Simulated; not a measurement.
A periodic model of liquid or glassy (it is in mid-quench) Zr3Hf3Nb3Ta3Mo3W3O45: The frame is taken from the quench, at a set temperature of 1885 K (mean kinetic temperature of the ramp that ends there 2089 K), run with the CHGNet potential and a short-range wall. O atoms were pushed apart under 1.9 Å during the dynamics, to hinder bonds among them. The volume is set by the preparation, not predicted. It is a model cell: composition and starting density were chosen by hand, and all elements were melted together. The stretch lasted under a few ps.

```yaml
crystal:
  lattice:
    - [9.44096, 0.00000, 0.00000]
    - [0.00000, 9.44096, 0.00000]
    - [0.00000, 0.00000, 9.44096]
  atoms:
    - { symbol: Zr, position: [0.47131, 0.23476, 0.30958] }
    - { symbol: Zr, position: [0.62897, 0.12634, 0.59977] }
    - { symbol: Zr, position: [0.03286, 0.85118, 0.52269] }
    - { symbol: Hf, position: [0.92315, 0.66628, 0.14614] }
    - { symbol: Hf, position: [0.88795, 0.42670, 0.91086] }
    - { symbol: Hf, position: [0.55057, 0.57670, 0.25034] }
    - { symbol: Nb, position: [0.22403, 0.20995, 0.05156] }
    - { symbol: Nb, position: [0.83384, 0.30482, 0.30761] }
    - { symbol: Nb, position: [0.72763, 0.92794, 0.23702] }
    - { symbol: Ta, position: [0.53429, 0.37196, 0.88389] }
    - { symbol: Ta, position: [0.09036, 0.20095, 0.62464] }
    - { symbol: Ta, position: [0.52315, 0.72667, 0.88897] }
    - { symbol: Mo, position: [0.25180, 0.85538, 0.20848] }
    - { symbol: Mo, position: [0.73070, 0.62954, 0.60475] }
    - { symbol: Mo, position: [0.22900, 0.57211, 0.72113] }
    - { symbol: W, position: [0.32499, 0.95386, 0.80429] }
    - { symbol: W, position: [0.80817, 0.93046, 0.86092] }
    - { symbol: W, position: [0.18167, 0.42664, 0.39951] }
    - { symbol: O, position: [0.20944, 0.25688, 0.26002] }
    - { symbol: O, position: [0.35533, 0.83602, 0.95466] }
    - { symbol: O, position: [0.20994, 0.37799, 0.60277] }
    - { symbol: O, position: [0.39309, 0.14883, 0.93242] }
    - { symbol: O, position: [0.00398, 0.31862, 0.44755] }
    - { symbol: O, position: [0.38056, 0.47928, 0.38949] }
    - { symbol: O, position: [0.10813, 0.35370, 0.00819] }
    - { symbol: O, position: [0.60716, 0.52848, 0.78173] }
    - { symbol: O, position: [0.93709, 0.84150, 0.28977] }
    - { symbol: O, position: [0.81599, 0.45286, 0.66043] }
    - { symbol: O, position: [0.99952, 0.28628, 0.76366] }
    - { symbol: O, position: [0.11536, 0.76474, 0.10614] }
    - { symbol: O, position: [0.63792, 0.90195, 0.96276] }
    - { symbol: O, position: [0.20841, 0.88292, 0.40573] }
    - { symbol: O, position: [0.60800, 0.10592, 0.19771] }
    - { symbol: O, position: [0.71786, 0.70411, 0.22349] }
    - { symbol: O, position: [0.35975, 0.71238, 0.24224] }
    - { symbol: O, position: [0.41683, 0.18958, 0.49119] }
    - { symbol: O, position: [0.60469, 0.61784, 0.45972] }
    - { symbol: O, position: [0.65324, 0.38552, 0.26813] }
    - { symbol: O, position: [0.95720, 0.84523, 0.75641] }
    - { symbol: O, position: [0.98919, 0.03392, 0.55856] }
    - { symbol: O, position: [0.77277, 0.08016, 0.75114] }
    - { symbol: O, position: [0.50127, 0.95705, 0.73243] }
    - { symbol: O, position: [0.20826, 0.84847, 0.67959] }
    - { symbol: O, position: [0.40083, 0.32816, 0.08437] }
    - { symbol: O, position: [0.26850, 0.11792, 0.66835] }
    - { symbol: O, position: [0.87132, 0.69226, 0.50179] }
    - { symbol: O, position: [0.09208, 0.50199, 0.24934] }
    - { symbol: O, position: [0.49872, 0.59249, 0.04771] }
    - { symbol: O, position: [0.64781, 0.92961, 0.41145] }
    - { symbol: O, position: [0.17317, 0.61395, 0.53276] }
    - { symbol: O, position: [0.34350, 0.02844, 0.18853] }
    - { symbol: O, position: [0.16460, 0.06094, 0.91025] }
    - { symbol: O, position: [0.89647, 0.97755, 0.02432] }
    - { symbol: O, position: [0.89485, 0.44650, 0.14156] }
    - { symbol: O, position: [0.06702, 0.58005, 0.80461] }
    - { symbol: O, position: [0.71627, 0.77324, 0.74709] }
    - { symbol: O, position: [0.33108, 0.46732, 0.83507] }
    - { symbol: O, position: [0.86376, 0.63774, 0.95013] }
    - { symbol: O, position: [0.69567, 0.34359, 0.00292] }
    - { symbol: O, position: [0.86162, 0.12363, 0.24543] }
    - { symbol: O, position: [0.71722, 0.26845, 0.47051] }
    - { symbol: O, position: [0.56564, 0.26857, 0.73104] }
    - { symbol: O, position: [0.40819, 0.71257, 0.72248] }
```

The numbers are results of PBE, scalar-relativistic without spin-orbit coupling (plane waves to 420 eV, PAW), not measurements. Sampling: the zone centre alone; Fermi-Dirac width 0.1 eV; no spin polarisation.

Question: What static pressure (without the ions' kinetic part) does the frame have on this sampling and cutoff?

Answer: -2.47 GPa

Question: List the forces that the calculation returns.

Answer: 
| atom | Fx | Fy | Fz |
|---|---|---|---|
| Zr1 | -0.52 | 0.10 | -3.87 |
| Zr2 | -2.28 | -0.45 | -1.15 |
| Zr3 | 1.31 | -3.65 | 0.17 |
| Hf4 | 1.59 | -1.05 | 1.03 |
| Hf5 | 0.81 | -0.22 | 0.99 |
| Hf6 | -1.61 | -1.50 | 1.24 |
| Nb7 | 2.65 | -0.50 | -1.12 |
| Nb8 | 1.64 | -1.85 | -1.29 |
| Nb9 | 0.29 | 3.41 | 1.42 |
| Ta10 | -2.59 | -0.87 | 5.30 |
| Ta11 | 1.95 | -0.76 | 0.02 |
| Ta12 | 1.24 | -0.74 | -0.94 |
| Mo13 | -0.52 | 1.63 | 2.74 |
| Mo14 | 0.47 | -4.09 | 1.03 |
| Mo15 | -0.50 | 1.38 | -2.00 |
| W16 | -3.95 | 5.07 | -2.29 |
| W17 | 5.32 | -1.54 | -0.19 |
| W18 | 2.18 | 0.33 | -3.22 |
| O19 | 0.78 | 1.02 | 2.86 |
| O20 | 0.43 | -1.27 | 2.39 |
| O21 | 0.14 | 0.85 | 0.06 |
| O22 | 0.42 | -0.50 | -2.10 |
| O23 | 0.10 | 0.03 | 0.09 |
| O24 | -1.26 | -1.80 | -1.51 |
| O25 | -1.48 | 0.17 | -1.23 |
| O26 | -0.77 | 2.31 | 1.21 |
| O27 | -1.64 | 1.03 | 0.23 |
| O28 | -1.00 | 3.67 | -0.49 |
| O29 | -1.53 | 0.18 | 1.79 |
| O30 | 0.69 | 0.83 | 0.01 |
| O31 | -1.17 | -2.40 | 1.03 |
| O32 | 0.14 | -0.14 | -3.41 |
| O33 | 0.62 | -2.21 | 0.89 |
| O34 | -0.37 | 1.22 | -1.06 |
| O35 | 1.95 | -0.12 | -0.01 |
| O36 | 2.61 | -1.05 | 0.29 |
| O37 | 0.82 | 0.12 | 2.29 |
| O38 | -2.21 | 1.91 | -0.76 |
| O39 | -2.00 | 1.54 | 0.90 |
| O40 | -1.07 | 3.86 | -0.17 |
| O41 | 0.27 | 0.72 | 0.01 |
| O42 | 0.58 | 0.97 | -0.92 |
| O43 | 0.01 | 0.83 | 1.12 |
| O44 | 0.61 | 0.76 | 0.57 |
| O45 | -2.10 | -0.64 | 0.74 |
| O46 | 0.35 | 0.20 | 0.61 |
| O47 | 1.19 | 2.51 | 2.73 |
| O48 | 0.84 | 1.32 | -2.98 |
| O49 | 1.21 | 0.35 | -0.34 |
| O50 | -0.50 | -0.59 | -1.13 |
| O51 | -1.79 | -1.73 | -0.20 |
| O52 | 0.15 | -0.86 | 1.04 |
| O53 | -1.26 | -0.91 | -1.13 |
| O54 | -1.43 | -0.65 | 0.78 |
| O55 | 1.05 | -0.41 | -0.18 |
| O56 | -2.29 | -1.38 | -0.69 |
| O57 | 0.78 | -0.99 | 0.33 |
| O58 | -0.57 | -0.26 | 0.32 |
| O59 | 0.57 | 0.30 | -3.26 |
| O60 | 0.02 | 1.27 | 1.05 |
| O61 | 0.24 | -1.80 | 0.80 |
| O62 | 0.34 | -1.34 | -1.76 |
| O63 | 0.07 | -1.65 | 1.30 |
(forces in eV/Å)
